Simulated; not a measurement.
Cell and atoms of amorphous Al30O48H6: The frame is taken from the quench, at a set temperature of 300 K (mean kinetic temperature of the stretch 326 K), run with the CHGNet potential and a short-range wall. O atoms were pushed apart under 1.9 Å during the dynamics, to hinder bonds among them. The volume is set by the preparation, not predicted. It is a model cell: composition and starting density were chosen by hand, and all elements were melted together. The stretch lasted under a few ps.

```
Al5HO8
1.0
    9.48433     0.00000     0.00000
    0.00000     9.48433     0.00000
    0.00000     0.00000     9.48433
Al O H
30 48 6
Direct
  0.27794   0.54344   0.12596
  0.85923   0.41465   0.41315
  0.66344   0.37205   0.83935
  0.10741   0.65281   0.90162
  0.17569   0.78923   0.30865
  0.92758   0.61085   0.18493
  0.72918   0.88412   0.19469
  0.58305   0.61214   0.61696
  0.08967   0.00952   0.90049
  0.90484   0.72125   0.50633
  0.15549   0.37440   0.45946
  0.45315   0.11605   0.67953
  0.86137   0.17290   0.06496
  0.78721   0.71834   0.90567
  0.51457   0.87492   0.40619
  0.93415   0.17885   0.69596
  0.87568   0.06382   0.39390
  0.32839   0.65900   0.49424
  0.32934   0.46301   0.75781
  0.96863   0.48064   0.70721
  0.34647   0.81452   0.81817
  0.10364   0.26589   0.19354
  0.41753   0.20605   0.37988
  0.15295   0.94210   0.60088
  0.71553   0.92732   0.65915
  0.50627   0.67953   0.02110
  0.59275   0.20654   0.13655
  0.58878   0.50981   0.29724
  0.40255   0.94030   0.13332
  0.30741   0.23075   0.98060
  0.77124   0.90381   0.37187
  0.08973   0.60771   0.07901
  0.54960   0.82939   0.20756
  0.83262   0.06301   0.59162
  0.29124   0.46813   0.56147
  0.60507   0.16732   0.78354
  0.53276   0.31509   0.27392
  0.23771   0.86563   0.16188
  0.39924   0.69223   0.68176
  0.44389   0.12680   0.05674
  0.22932   0.23468   0.35975
  0.82937   0.75789   0.10105
  0.32137   0.97911   0.72380
  0.03071   0.31631   0.59098
  0.92410   0.62469   0.82829
  0.48022   0.23851   0.54471
  0.77521   0.52914   0.27555
  0.46751   0.56255   0.16456
  0.06775   0.01868   0.43883
  0.44557   0.02553   0.32559
  0.45765   0.85975   0.96882
  0.78605   0.24015   0.41802
  0.95533   0.14182   0.23360
  0.68951   0.30897   0.01770
  0.03303   0.41491   0.32193
  0.07328   0.06910   0.72666
  0.96508   0.34018   0.05710
  0.64659   0.45965   0.49599
  0.71010   0.06966   0.12861
  0.91283   0.54148   0.54526
  0.84203   0.34050   0.76926
  0.90272   0.07791   0.90467
  0.98909   0.71984   0.32626
  0.24971   0.35946   0.10131
  0.25088   0.60055   0.31939
  0.54036   0.46683   0.73894
  0.28166   0.83681   0.47341
  0.73700   0.74435   0.59953
  0.32772   0.61927   0.94297
  0.15909   0.83308   0.88361
  0.51840   0.67746   0.43912
  0.16327   0.12439   0.02841
  0.75236   0.88827   0.83715
  0.03776   0.80232   0.60200
  0.55410   0.95493   0.57067
  0.14462   0.50469   0.78180
  0.64611   0.60412   0.93283
  0.34675   0.28065   0.80640
  0.62181   0.11761   0.87085
  0.57595   0.37849   0.51978
  0.82174   0.97228   0.86981
  0.68640   0.24072   0.44614
  0.11822   0.09903   0.38660
  0.02130   0.36227   0.97424
```

Method: PBE, scalar-relativistic without spin-orbit coupling (plane waves to 420 eV, PAW). Sampling: the zone centre alone; Fermi-Dirac width 0.02 eV; no spin polarisation.

Problem. What static pressure (without the ions' kinetic part) does the frame have on this sampling and cutoff?

Solution. 0.22 GPa

Problem. What forces act on the atoms?

Solution. 
```
atom     Fx     Fy     Fz
----  -----  -----  -----
Al1   -0.71   0.65   1.32
Al2    0.11   0.68   0.31
Al3    0.89  -1.18   0.52
Al4   -0.06  -0.58  -0.74
Al5   -1.53  -1.44   1.10
Al6    0.82   0.47   0.78
Al7   -0.44   0.60  -0.37
Al8    0.50   0.26  -0.59
Al9   -0.07   0.43   0.07
Al10   0.74   1.12  -0.52
Al11   0.35   1.05   1.69
Al12  -0.09  -0.23   0.12
Al13  -0.31   1.01  -0.51
Al14   0.21  -0.33   0.91
Al15   0.31  -0.52   0.47
Al16  -0.85   1.59  -0.14
Al17   0.52  -0.04   1.38
Al18   0.14  -2.62   0.29
Al19   0.78   0.26  -1.40
Al20   0.40  -1.61   0.65
Al21  -0.28   0.58   0.53
Al22  -0.53   0.39  -0.30
Al23  -0.54  -0.85  -0.85
Al24   0.07   0.37  -0.16
Al25   0.34   0.12  -2.22
Al26  -0.97  -0.09   0.74
Al27  -1.48   0.71  -0.88
Al28  -0.57  -0.15   1.06
Al29   0.49   1.56   0.45
Al30   0.26  -0.59  -0.27
O31    0.43   0.83  -0.38
O32   -0.58  -0.52   0.77
O33    0.51  -0.41  -0.20
O34   -0.65  -1.13   0.67
O35   -0.07   0.99  -0.94
O36    0.37  -0.10   0.11
O37   -0.01   0.28   0.45
O38    0.59   0.53  -0.07
O39    0.42  -0.49   0.27
O40   -0.41  -0.32   0.38
O41    0.39  -0.22  -0.74
O42   -0.11  -0.05  -2.02
O43    0.29   0.57  -0.54
O44    0.04  -0.43  -0.08
O45    0.21   0.60   1.01
O46   -0.25  -0.31  -0.06
O47    0.61  -0.32  -0.61
O48    0.69   0.02  -0.58
O49    0.50   1.15  -0.91
O50   -0.73   1.90  -1.12
O51    0.03  -1.20  -1.58
O52   -0.23   0.29  -1.06
O53    0.03  -0.08  -0.91
O54    0.16  -0.16  -0.29
O55   -0.82  -0.75  -0.56
O56    2.29  -0.89  -0.60
O57    0.58  -0.56   0.37
O58   -1.13  -0.49  -0.67
O59    1.48  -2.18   0.65
O60   -0.52  -0.02  -1.05
O61   -0.14   0.58  -0.06
O62    0.29   0.02   1.43
O63    0.62   0.69   0.70
O64    0.13   0.78   0.29
O65   -0.01   1.34   0.11
O66   -0.59   0.40  -0.22
O67   -0.69   0.43  -1.30
O68   -0.81  -0.75   0.94
O69    0.39  -0.64  -0.11
O70   -0.29  -0.08  -0.46
O71   -0.65  -0.28  -0.23
O72   -0.50  -0.38  -0.43
O73   -0.45  -0.24   0.17
O74   -0.41  -0.69   0.35
O75   -0.08   0.73   1.63
O76   -0.40   0.47   0.99
O77    0.76   0.64  -0.30
O78   -0.42  -0.37   0.80
H79   -0.17  -0.18   0.32
H80    0.75   0.46   0.38
H81    0.09   0.46   0.56
H82    0.39  -0.30   0.30
H83   -0.06  -1.33   1.01
H84   -0.36   0.09  -0.03
```
(forces in eV/Å)
